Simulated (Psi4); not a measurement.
Psi4 1.11, BP86/def2-svp: norbornadiene (C1=CC2C=CC1C2), 15 atoms. The geometry is a generated start, not checked to be a minimum at this level.

```
Item                                  Value
--------------------------  ---------------
task                                 energy
method                                 bp86
basis                              def2-svp
memory                                 3 GB
maxiter                                 100
keys of the molecule block      symmetry c1
scf_type                       df (default)
e_convergence               1e-06 (default)
d_convergence               1e-06 (default)
dft_radial_points              75 (default)
dft_spherical_points          302 (default)
basis functions                         138
grid points                          313995
```

```xyz
15

C      1.2650    -0.4396     0.6742
C      0.8873     0.8100     0.8973
C     -0.2907     1.0943    -0.0239
C     -1.4138     0.1900     0.4627
C     -1.0346    -1.0589     0.2383
C      0.3456    -1.0023    -0.3995
C      0.1620     0.2722    -1.2442
H      2.0373    -1.0091     1.1555
H      1.2725     1.5183     1.6060
H     -0.5435     2.1401    -0.1746
H     -2.3098     0.5527     0.9297
H     -1.5437    -1.9732     0.4774
H      0.6835    -1.9055    -0.8984
H     -0.6061     0.1771    -2.0115
H      1.0891     0.6338    -1.6891
```

With the defaults (diis = true, scf_initial_accelerator = adiis, damping_percentage = 0, soscf = false, soscf_start_convergence = 0.01, diis_max_vecs = 10, guess = auto, which took SAD) it converges in 9 SCF iterations. One run each on 2 threads, with these changes:
- soscf = true
- guess = core
- soscf = true, soscf_start_convergence = 0.1
- guess = sadno
- diis_max_vecs = 20
- soscf = true, soscf_start_convergence = 0.001
- damping_percentage = 20
- diis = false, scf_initial_accelerator = none, damping_percentage = 60
- guess = huckel

Question: Name the settings that don't reach the solution of the defaults.

Answer: No convergence: diis = false, scf_initial_accelerator = none, damping_percentage = 60 (the run ends without SCF convergence in 100 iterations). The rest reach the solution of the defaults.

```tsv
setting	SCF iterations	JK calls	end
soscf = true, soscf_start_convergence = 0.1	6	22	same solution
soscf = true, soscf_start_convergence = 0.001	6	17	same solution
soscf = true	6	17	same solution
the defaults	9	10	same solution
diis_max_vecs = 20	9	10	same solution
guess = sadno	10	10	same solution
guess = huckel	10	20	same solution
guess = core	13	13	same solution
damping_percentage = 20	19	20	same solution
diis = false, scf_initial_accelerator = none, damping_percentage = 60	100	101	no convergence
```

An SOSCF iteration holds several JK calls; a Hückel guess adds calls on atoms.
